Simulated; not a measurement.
Structures of equal composition on the (100) surface of rock-salt TiC: Nb on all Ti sites of the second plane; Nb on all Ti sites of the top plane. The slabs share one bottom face, and each structure is named by its start. These are constructed structures in small cells; real faces may alloy, dewet or reconstruct in larger ones, and not all known structures of the face are among them. Slabs of about 13 Å with all that they carry, Fermi-Dirac smearing of 0.1 eV. Bottom of the slabs: a bare face, its two planes held. Relaxed from the named starts with such symmetry as they have, on meshes of like density; energies extrapolated to zero smearing; no spin-orbit coupling, no U. Spin-polarised runs, if any, are marked in brackets, and their order is one that fits the cell; the others ran without spin.

Host crystal: rock-salt TiC, a metal or without a clear band gap (PBE).

The numbers are results of PBE (plane waves to 420 eV, PAW), not measurements.

Order them by energy per 1x1 cell (lowest first) at the level PBE.

Nb on all Ti sites of the top plane (0.000 eV), Nb on all Ti sites of the second plane (0.267 eV)
